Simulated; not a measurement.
A 65-atom cell of C on the Si site + 1 H in silicon, charge 0, off equilibrium (a step of a relaxation). Level of theory: PBE, PAW (plane waves to 420 eV). 2×2×2 shifted k-points, spin-polarised from a moment of 1 μB. The relaxation began from host sites, with small random moves. Other starts of this defect can end lower.

```
65
Lattice="10.940 0.000 0.000 0.000 10.940 0.000 0.000 0.000 10.940" Properties=species:S:1:pos:R:3 pbc="T T T"
C     -0.287    -0.283    -0.303
Si     0.021     2.790     2.788
Si     1.523     1.523     1.514
Si     1.391     4.141     4.144
Si     2.793     0.018     2.790
Si     2.796     2.791     0.017
Si     4.149     1.388     4.143
Si     4.147     4.144     1.390
Si     0.002     0.000     5.466
Si     0.004     2.643     8.281
Si     1.372     1.367     6.841
Si     1.370     4.087     9.588
Si     2.645     0.001     8.283
Si     2.751     2.745     5.493
Si     4.092     1.365     9.587
Si     4.115     4.112     6.859
Si     0.002     5.466    -0.001
Si     0.007     8.281     2.646
Si     1.372     6.839     1.368
Si     1.370     9.586     4.091
Si     2.749     5.493     2.748
Si     2.648     8.281     0.001
Si     4.115     6.858     4.111
Si     4.092     9.586     1.367
Si     0.000     5.492     5.492
Si    -0.033     8.201     8.201
Si     1.372     6.853     6.856
Si     1.111     9.660     9.664
Si     2.729     5.471     8.219
Si     2.728     8.216     5.472
Si     4.064     6.873     9.586
Si     4.061     9.586     6.872
Si     5.470    -0.001     0.000
Si     5.499     2.747     2.746
Si     6.844     1.369     1.366
Si     6.863     4.114     4.113
Si     8.285     0.002     2.643
Si     8.283     2.645     0.000
Si     9.591     1.368     4.089
Si     9.589     4.089     1.366
Si     5.496    -0.004     5.493
Si     5.473     2.721     8.216
Si     6.859     1.366     6.855
Si     6.872     4.057     9.586
Si     8.205    -0.039     8.203
Si     8.220     2.723     5.471
Si     9.663     1.111     9.661
Si     9.589     4.059     6.872
Si     5.496     5.492    -0.003
Si     5.475     8.216     2.722
Si     6.861     6.854     1.367
Si     6.875     9.584     4.058
Si     8.222     5.473     2.726
Si     8.207     8.201    -0.037
Si     9.591     6.873     4.059
Si     9.674     9.665     1.102
Si     5.474     5.471     5.471
Si     5.447     8.198     8.195
Si     6.837     6.834     6.832
Si     6.813     9.555     9.557
Si     8.197     5.441     8.197
Si     8.201     8.196     5.441
Si     9.559     6.808     9.554
Si     9.559     9.556     6.811
H      0.589     0.631     0.544
```

Q: Which atoms (counted from 1) feel the largest forces, and how much energy is released by the end of this relaxation?

A: 
| atom | Fx | Fy | Fz | size (eV/Å) |
|---|---|---|---|---|
| H65 | -0.56 | -0.65 | -0.49 | 0.99 |
| C1 | 0.25 | 0.22 | 0.32 | 0.46 |
| Si3 | 0.22 | 0.20 | 0.24 | 0.38 |
| Si28 | -0.14 | 0.19 | 0.11 | 0.26 |
| Si56 | 0.12 | 0.19 | -0.11 | 0.25 |
| Si47 | 0.14 | -0.15 | 0.11 | 0.23 |
Relaxation lowers the energy by 0.48 eV.
